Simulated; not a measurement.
# Pressure series in SnSe2

The parent structure is SnSe2 in the CdI2 type structure (space group P-3m1, No. 164; a = 3.794 Å, c = 5.744 Å; layered, stacked along the Cartesian z axis).

Cell and atoms are relaxed at each pressure.

Level of theory: PBEsol-D3(BJ) (PAW, no SOC).

Notes on the quantities. enthalpy: H = E + PV relative to the base's energy.

```csv
variant,band gap,enthalpy,lattice parameter a
base,zero,–,3.794 Å
pressure −2 GPa,0.44 eV,-0.31 eV/atom,3.819 Å
pressure −1 GPa,0.18 eV,-0.15 eV/atom,3.806 Å
pressure 0.3 GPa,zero,+0.04 eV/atom,3.790 Å
pressure 0.7 GPa,zero,+0.10 eV/atom,3.786 Å
pressure 1.5 GPa,zero,+0.22 eV/atom,3.779 Å
pressure 3 GPa,zero,+0.43 eV/atom,3.766 Å
pressure 5 GPa,zero,+0.71 eV/atom,3.743 Å
pressure 7.5 GPa,zero,+1.04 eV/atom,3.715 Å
pressure 10 GPa,zero,+1.37 eV/atom,3.688 Å
```

The mesh was chosen for an insulator and is coarse for the gapless case. Load acts through the strain it causes; cell and atoms are relaxed under it. No phonon test of stability was made. Competing high-pressure phases were not computed. All final runs are without spin polarisation. Gaps under 0.05 eV, about the width of the smearing, are given as zero. The zero or small gap of SnSe2 can change with the level of theory.
